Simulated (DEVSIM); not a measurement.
System: TiN/Si3N4/p-Ge capacitor, at 300 K.

```csv
layer (left to right),material,thickness (nm),Na (cm⁻³)
1,Si3N4,34.0,-
2,Ge,6000,9.9e15
```

Metal gate on the left, work function 4.7 eV. Fixed charge at the semiconductor interface -5.3e11 cm⁻² (in units of +e); no interface traps.

The device is made up for the run: typed textbook-type constants, with dimensions and the other settings drawn at random. Values at 300 K.

```
parameter      Si3N4       Ge
-------------  -----  -------
gap (eV)         5.1    0.664
affinity (eV)    2.1        4
permittivity     7.5       16
Nc (cm⁻³)          -  1.04e19
Nv (cm⁻³)          -     6e18
```

DEVSIM, 1D Poisson equation in equilibrium, Boltzmann statistics, complete ionisation; no quantum confinement or tunnelling. Metal contacts follow the ideal Schottky-Mott rule: no Fermi-level pinning, no interface dipoles.

Q: Tabulate band edges, carrier densities and field at -0.1 V on the gate.

A: Energies count from the Fermi level of the right contact; mesh points crowd at the junctions.

```json
[
 {"x (μm)": "0.000", "Ec (eV)": "2.700", "Ev (eV)": "-2.400", "n (cm⁻³)": "< 1e2", "p (cm⁻³)": "< 1e2", "field (V/cm)": "-52000"},
 {"x (μm)": "0.001771", "Ec (eV)": "2.691", "Ev (eV)": "-2.409", "n (cm⁻³)": "< 1e2", "p (cm⁻³)": "< 1e2", "field (V/cm)": "-52000"},
 {"x (μm)": "0.005827", "Ec (eV)": "2.670", "Ev (eV)": "-2.430", "n (cm⁻³)": "< 1e2", "p (cm⁻³)": "< 1e2", "field (V/cm)": "-52000"},
 {"x (μm)": "0.01587", "Ec (eV)": "2.618", "Ev (eV)": "-2.482", "n (cm⁻³)": "< 1e2", "p (cm⁻³)": "< 1e2", "field (V/cm)": "-52000"},
 {"x (μm)": "0.02900", "Ec (eV)": "2.550", "Ev (eV)": "-2.550", "n (cm⁻³)": "< 1e2", "p (cm⁻³)": "< 1e2", "field (V/cm)": "-52000"},
 {"x (μm)": "0.03258", "Ec (eV)": "2.531", "Ev (eV)": "-2.569", "n (cm⁻³)": "< 1e2", "p (cm⁻³)": "< 1e2", "field (V/cm)": "-52000"},
 {"x (μm)": "0.03412", "Ec (eV)": "0.623", "Ev (eV)": "-0.041", "n (cm⁻³)": "3.6e8", "p (cm⁻³)": "1.2e18", "field (V/cm)": "-82000"},
 {"x (μm)": "0.03734", "Ec (eV)": "0.602", "Ev (eV)": "-0.062", "n (cm⁻³)": "8.1e8", "p (cm⁻³)": "5.4e17", "field (V/cm)": "-53000"},
 {"x (μm)": "0.04446", "Ec (eV)": "0.574", "Ev (eV)": "-0.090", "n (cm⁻³)": "2.4e9", "p (cm⁻³)": "1.8e17", "field (V/cm)": "-29000"},
 {"x (μm)": "0.06187", "Ec (eV)": "0.541", "Ev (eV)": "-0.123", "n (cm⁻³)": "8.4e9", "p (cm⁻³)": "5.2e16", "field (V/cm)": "-12000"},
 {"x (μm)": "0.1078", "Ec (eV)": "0.512", "Ev (eV)": "-0.152", "n (cm⁻³)": "2.6e10", "p (cm⁻³)": "1.7e16", "field (V/cm)": "-3100"},
 {"x (μm)": "0.2955", "Ec (eV)": "0.499", "Ev (eV)": "-0.165", "n (cm⁻³)": "4.4e10", "p (cm⁻³)": "1.0e16", "field (V/cm)": "-53"},
 {"x (μm)": "0.6887", "Ec (eV)": "0.498", "Ev (eV)": "-0.166", "n (cm⁻³)": "4.4e10", "p (cm⁻³)": "9.9e15", "field (V/cm)": "≈ 0"},
 {"x (μm)": "1.727", "Ec (eV)": "0.498", "Ev (eV)": "-0.166", "n (cm⁻³)": "4.4e10", "p (cm⁻³)": "9.9e15", "field (V/cm)": "≈ 0"},
 {"x (μm)": "4.511", "Ec (eV)": "0.498", "Ev (eV)": "-0.166", "n (cm⁻³)": "4.4e10", "p (cm⁻³)": "9.9e15", "field (V/cm)": "≈ 0"},
 {"x (μm)": "5.445", "Ec (eV)": "0.498", "Ev (eV)": "-0.166", "n (cm⁻³)": "4.4e10", "p (cm⁻³)": "9.9e15", "field (V/cm)": "≈ 0"},
 {"x (μm)": "5.799", "Ec (eV)": "0.498", "Ev (eV)": "-0.166", "n (cm⁻³)": "4.4e10", "p (cm⁻³)": "9.9e15", "field (V/cm)": "≈ 0"},
 {"x (μm)": "5.944", "Ec (eV)": "0.498", "Ev (eV)": "-0.166", "n (cm⁻³)": "4.4e10", "p (cm⁻³)": "9.9e15", "field (V/cm)": "≈ 0"},
 {"x (μm)": "6.009", "Ec (eV)": "0.498", "Ev (eV)": "-0.166", "n (cm⁻³)": "4.4e10", "p (cm⁻³)": "9.9e15", "field (V/cm)": "≈ 0"},
 {"x (μm)": "6.025", "Ec (eV)": "0.498", "Ev (eV)": "-0.166", "n (cm⁻³)": "4.4e10", "p (cm⁻³)": "9.9e15", "field (V/cm)": "≈ 0"},
 {"x (μm)": "6.031", "Ec (eV)": "0.498", "Ev (eV)": "-0.166", "n (cm⁻³)": "4.4e10", "p (cm⁻³)": "9.9e15", "field (V/cm)": "≈ 0"},
 {"x (μm)": "6.034", "Ec (eV)": "0.498", "Ev (eV)": "-0.166", "n (cm⁻³)": "4.4e10", "p (cm⁻³)": "9.9e15", "field (V/cm)": "≈ 0"}
]
```
